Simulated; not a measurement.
Cell and atoms of liquid or glassy (it is in mid-quench) Si$_{48}$N$_{60}$: The frame is taken from the quench, at a set temperature of 1485 K (mean kinetic temperature of the ramp that ends there 1611 K), run with the CHGNet potential and a short-range wall. N atoms were pushed apart under 1.9 Å during the dynamics, to hinder bonds among them. The volume is set by the preparation, not predicted. It is a model cell: composition and starting density were chosen by hand, and all elements were melted together. Formal charges leave 12 electrons over. Levels lie close to the Fermi energy in this frame, and no moments were tried. The stretch lasted under a few ps.

```
CELL_PARAMETERS angstrom
     10.91452     0.00000     0.00000
      0.00000    10.91452     0.00000
      0.00000     0.00000    10.91452
ATOMIC_POSITIONS crystal
  Si 0.29759 0.88682 0.88845
  Si 0.55584 0.91926 0.27537
  Si 0.51698 0.27725 0.96972
  Si 0.67011 0.32388 0.55855
  Si 0.04884 0.77321 0.90691
  Si 0.02831 0.21962 0.72631
  Si 0.34477 0.11788 0.34420
  Si 0.94321 0.50691 0.87018
  Si 0.04999 0.13171 0.98119
  Si 0.14499 0.50341 0.28912
  Si 0.70315 0.45898 0.29177
  Si 0.06068 0.23333 0.41519
  Si 0.25060 0.15014 0.58557
  Si 0.24874 0.38965 0.02249
  Si 0.47033 0.51575 0.10509
  Si 0.67843 0.44326 0.81443
  Si 0.47595 0.37531 0.41751
  Si 0.41714 0.64864 0.83877
  Si 0.59727 0.00543 0.01370
  Si 0.75422 0.97795 0.34340
  Si 0.41713 0.77116 0.08236
  Si 0.04774 0.57455 0.09509
  Si 0.90898 0.93741 0.06308
  Si 0.01968 0.89434 0.32110
  Si 0.26876 0.63593 0.52790
  Si 0.32662 0.83309 0.35663
  Si 0.68022 0.02500 0.61097
  Si 0.43736 0.41222 0.68161
  Si 0.92554 0.61385 0.37650
  Si 0.55371 0.84344 0.77549
  Si 0.40951 0.91874 0.55961
  Si 0.01622 0.08478 0.20426
  Si 0.61023 0.18568 0.39998
  Si 0.99299 0.64861 0.65824
  Si 0.74638 0.69219 0.73259
  Si 0.40939 0.60749 0.29657
  Si 0.73573 0.94938 0.86265
  Si 0.94187 0.97618 0.77059
  Si 0.55091 0.56694 0.59826
  Si 0.72752 0.41781 0.07464
  Si 0.91925 0.37583 0.63723
  Si 0.66015 0.68671 0.41267
  Si 0.29470 0.19843 0.84374
  Si 0.95093 0.33831 0.19281
  Si 0.14343 0.83323 0.14722
  Si 0.36125 0.08094 0.04947
  Si 0.15758 0.86841 0.65025
  Si 0.90326 0.86782 0.54477
  N  0.69910 0.33971 0.40222
  N  0.78824 0.99741 0.72413
  N  0.67280 0.82835 0.32761
  N  0.26446 0.56307 0.37906
  N  0.65578 0.16346 0.53971
  N  0.14580 0.70389 0.60974
  N  0.76376 0.01711 0.02067
  N  0.07466 0.35347 0.30364
  N  0.86668 0.73277 0.64662
  N  0.23493 0.18602 0.43532
  N  0.79553 0.97208 0.49714
  N  0.48145 0.65550 0.01985
  N  0.63812 0.07290 0.29834
  N  0.79053 0.55568 0.82661
  N  0.33908 0.77160 0.48856
  N  0.86769 0.97861 0.22294
  N  0.05357 0.00810 0.07979
  N  0.65678 0.34659 0.95290
  N  0.31346 0.07072 0.20455
  N  0.25647 0.83914 0.03006
  N  0.53653 0.52848 0.76694
  N  0.97477 0.23338 0.55414
  N  0.17752 0.85059 0.29628
  N  0.43807 0.27904 0.79759
  N  0.01422 0.22137 0.11457
  N  0.93952 0.48298 0.01956
  N  0.41372 0.36961 0.04544
  N  0.39506 0.57317 0.60547
  N  0.92317 0.89187 0.89785
  N  0.04317 0.74504 0.06700
  N  0.27426 0.98459 0.60525
  N  0.21463 0.22273 0.97913
  N  0.68131 0.77242 0.84818
  N  0.14795 0.85896 0.81004
  N  0.93709 0.76524 0.37714
  N  0.66017 0.69579 0.61376
  N  0.76065 0.36636 0.66960
  N  0.01371 0.56810 0.24498
  N  0.51944 0.89324 0.09674
  N  0.52772 0.59444 0.39595
  N  0.01862 0.94949 0.61597
  N  0.18801 0.19887 0.72990
  N  0.51105 0.13141 0.04734
  N  0.04242 0.62145 0.82064
  N  0.96181 0.12929 0.84073
  N  0.34673 0.05556 0.89656
  N  0.46290 0.22573 0.39587
  N  0.97275 0.36808 0.78227
  N  0.96652 0.50709 0.55961
  N  0.41410 0.80630 0.81015
  N  0.61576 0.47739 0.16930
  N  0.58495 0.98764 0.85303
  N  0.17163 0.48475 0.12421
  N  0.04525 0.07031 0.35633
  N  0.42542 0.95681 0.37829
  N  0.77083 0.58098 0.37023
  N  0.40129 0.76100 0.24064
  N  0.80581 0.39088 0.20347
  N  0.55159 0.92376 0.61380
  N  0.52671 0.38073 0.55519
```

These are PBE, scalar-relativistic without spin-orbit coupling (plane waves to 420 eV, PAW) values and carry that method's errors. Sampling: the zone centre alone; Fermi-Dirac width 0.1 eV; no spin polarisation. One k-point is coarse where levels lie close to the Fermi energy, as here: forces can move by some tenths of an eV/Å on a denser mesh.

What static pressure (without the ions' kinetic part) does the frame have on this sampling and cutoff?

-0.48 GPa

List the forces that the calculation returns.


| atom | Fx | Fy | Fz |
|---|---|---|---|
| Si1 | -1.90 | 2.72 | -1.99 |
| Si2 | -2.53 | 0.66 | -1.66 |
| Si3 | -1.85 | -1.54 | -1.46 |
| Si4 | 1.70 | -2.13 | -0.47 |
| Si5 | -0.94 | -1.36 | -2.70 |
| Si6 | 1.26 | 1.06 | 1.16 |
| Si7 | 1.89 | 0.54 | -0.82 |
| Si8 | -0.66 | -0.80 | -2.13 |
| Si9 | 1.47 | 3.92 | -0.95 |
| Si10 | 2.19 | -2.65 | 0.16 |
| Si11 | -0.40 | 0.08 | 4.84 |
| Si12 | 1.89 | -2.64 | -0.46 |
| Si13 | 2.23 | -0.26 | 1.75 |
| Si14 | 0.58 | -0.75 | -1.88 |
| Si15 | 0.07 | 0.04 | 1.74 |
| Si16 | 1.38 | 0.39 | -1.09 |
| Si17 | -3.49 | 2.09 | -6.18 |
| Si18 | -2.01 | -3.72 | 1.74 |
| Si19 | 0.46 | 0.14 | -0.04 |
| Si20 | 2.44 | -2.04 | -0.65 |
| Si21 | -1.10 | 3.97 | 2.65 |
| Si22 | -2.26 | 0.74 | -1.76 |
| Si23 | -4.66 | -0.02 | 0.03 |
| Si24 | 0.28 | -0.03 | -0.65 |
| Si25 | 0.94 | 0.58 | 0.34 |
| Si26 | -2.02 | 1.73 | -3.75 |
| Si27 | 1.53 | -0.61 | -1.92 |
| Si28 | -4.01 | -1.64 | 3.48 |
| Si29 | -0.39 | -1.29 | 0.05 |
| Si30 | 3.42 | 4.64 | -0.45 |
| Si31 | -0.69 | -1.29 | -3.30 |
| Si32 | -2.19 | 1.74 | 3.47 |
| Si33 | 0.52 | 0.10 | -3.26 |
| Si34 | 3.95 | -3.90 | -0.31 |
| Si35 | 2.24 | -2.02 | 3.93 |
| Si36 | -0.78 | -1.95 | -0.45 |
| Si37 | 0.73 | -1.71 | 2.04 |
| Si38 | 0.61 | 3.00 | -2.27 |
| Si39 | 0.55 | 3.57 | -1.28 |
| Si40 | 0.27 | 1.67 | -1.48 |
| Si41 | -1.29 | 2.32 | -2.81 |
| Si42 | -0.69 | 0.84 | -0.13 |
| Si43 | 1.79 | 0.37 | -1.55 |
| Si44 | 1.75 | 1.19 | 0.25 |
| Si45 | 0.09 | 2.50 | -0.44 |
| Si46 | -1.02 | 1.03 | 4.91 |
| Si47 | -0.30 | -0.18 | -0.44 |
| Si48 | -1.21 | -1.59 | -0.89 |
| N49 | -2.32 | -1.17 | -0.38 |
| N50 | 0.54 | -0.02 | 0.53 |
| N51 | -0.69 | 0.41 | 0.45 |
| N52 | -1.34 | 0.38 | -0.41 |
| N53 | 0.59 | -0.40 | 3.77 |
| N54 | -1.21 | 0.86 | -0.70 |
| N55 | -1.14 | -1.86 | -2.85 |
| N56 | -1.20 | -1.20 | 1.99 |
| N57 | 3.28 | 3.65 | -1.29 |
| N58 | -2.63 | 0.86 | 1.39 |
| N59 | -0.87 | -0.36 | -0.68 |
| N60 | 0.18 | -4.18 | -2.58 |
| N61 | 0.08 | -2.52 | -0.38 |
| N62 | 0.10 | -0.21 | -0.57 |
| N63 | 1.58 | 0.85 | 3.69 |
| N64 | 1.95 | -0.28 | 1.18 |
| N65 | 1.22 | -2.88 | -3.52 |
| N66 | 1.07 | 0.96 | -1.76 |
| N67 | -0.15 | 0.77 | -3.71 |
| N68 | 3.44 | -1.12 | 1.40 |
| N69 | 2.23 | -2.60 | -0.51 |
| N70 | 0.69 | 1.90 | 3.16 |
| N71 | 1.53 | -0.92 | 1.30 |
| N72 | -0.68 | 0.06 | 1.70 |
| N73 | -1.80 | -1.11 | -0.23 |
| N74 | 0.26 | -0.04 | 1.92 |
| N75 | -0.94 | 2.89 | 1.27 |
| N76 | -2.04 | -1.37 | 1.00 |
| N77 | 0.67 | -2.97 | 1.37 |
| N78 | -0.73 | -2.51 | -1.51 |
| N79 | -0.54 | -0.82 | 0.55 |
| N80 | -0.79 | 0.80 | 0.97 |
| N81 | -0.64 | 2.44 | -1.33 |
| N82 | 2.55 | 0.76 | 1.35 |
| N83 | 0.43 | 3.68 | 3.26 |
| N84 | -6.12 | -3.12 | -6.05 |
| N85 | -1.19 | 0.76 | 1.57 |
| N86 | -2.64 | 2.04 | 3.80 |
| N87 | 0.87 | 1.76 | 1.86 |
| N88 | 3.58 | 1.82 | 1.79 |
| N89 | 0.29 | -1.10 | 2.02 |
| N90 | -1.37 | -0.33 | -2.73 |
| N91 | 0.95 | 3.58 | -0.52 |
| N92 | -1.60 | 1.98 | 0.23 |
| N93 | 2.11 | -1.50 | -0.04 |
| N94 | -2.23 | -4.66 | -0.75 |
| N95 | -1.50 | -3.59 | -1.85 |
| N96 | 1.28 | -0.65 | -0.60 |
| N97 | 0.66 | 2.96 | -0.18 |
| N98 | -2.25 | -0.32 | 0.53 |
| N99 | -2.05 | 0.57 | -2.86 |
| N100 | -0.36 | -0.60 | 0.78 |
| N101 | 2.78 | -0.22 | 0.83 |
| N102 | -0.51 | 0.98 | -0.64 |
| N103 | -0.50 | 1.78 | 2.11 |
| N104 | 0.30 | 0.36 | -0.37 |
| N105 | -0.06 | -1.88 | 0.27 |
| N106 | 4.24 | -3.03 | -1.17 |
| N107 | 0.97 | -0.09 | 2.38 |
| N108 | 1.81 | 2.29 | 6.86 |
(forces in eV/Å)
